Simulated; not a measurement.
# OH on the 1x1 (110) surface of zinc-blende GaAs (cut with top plane As + Ga), one in a 2x1 cell, started at the site 'bridge As-Ga (span 5.0 Å)'

Host crystal: zinc-blende GaAs, with a band gap (PBE, scalar-relativistic without spin-orbit coupling).

Computed with r2SCAN, at the PBE geometry and the start's symmetry (plane waves to 500 eV, PAW).

Set-up: 22 atoms, 8.6 Å thick at the start under the adsorbate (thin: gaps and levels are the slab's own); mesh 3x4x1; 0.01 eV smearing; dipole correction on; single point; no symmetry held, on the structure that PBE left; spin-polarised, ending with about 1.0 μB a cell; orders that need a larger cell were not tried, no spin-orbit, no U, no dispersion correction. The program's check for a lower electronic state was not made. At the end it is bonded to Ga. In PBE it is, or lies within 0.03 eV of, the lowest of the starts that converged; the order may differ at this level.

| Item | Result |
|---|---|
| adsorption energy against H2O(g) − ½ H2(g) at the same level | 357 meV |
| change of the step from the bottom to the top vacuum level, against the clean slab | -0.055 eV |
| height of the binding atom over the mean of the host atoms within 0.3 Å of the top one | 1.203 Å |
| magnetic moment of the cell | 1.00 μB |
| nearest host atoms of the binding atom | Ga at 1.84 Å, As at 3.39 Å, As at 3.57 Å |
| note | in the relaxation the adsorbate left its starting site by 1.2 Å |
| cost | very roughly 21 core-minutes |

A negative adsorption energy means that the adsorbate is more stable on the surface than in its reference.
